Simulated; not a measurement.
The parent structure is HgTe in the zinc blende structure (space group F-43m, No. 216; a = 6.5098 Å).

The change: every Hg is replaced by Zn, then cell and atoms are relaxed.

Levels (PAW): PBEsol (420 eV, no spin-orbit coupling); r2SCAN (500 eV, scalar-relativistic without spin-orbit coupling); HSE06 (420 eV, without spin-orbit coupling).

At the geometry relaxed with PBEsol, these levels gave the following band gaps, in shuffled order: (a) 1.24 eV, (b) 2.37 eV, (c) 1.91 eV.

Task: Match each gap to its level.

Result: (a) PBEsol; (b) HSE06; (c) r2SCAN.

Single points use the geometry relaxed with PBEsol. Spin-orbit coupling, missing from the scalar runs, can matter with Te. No phonon test of stability was made. The final runs are not spin-polarised.
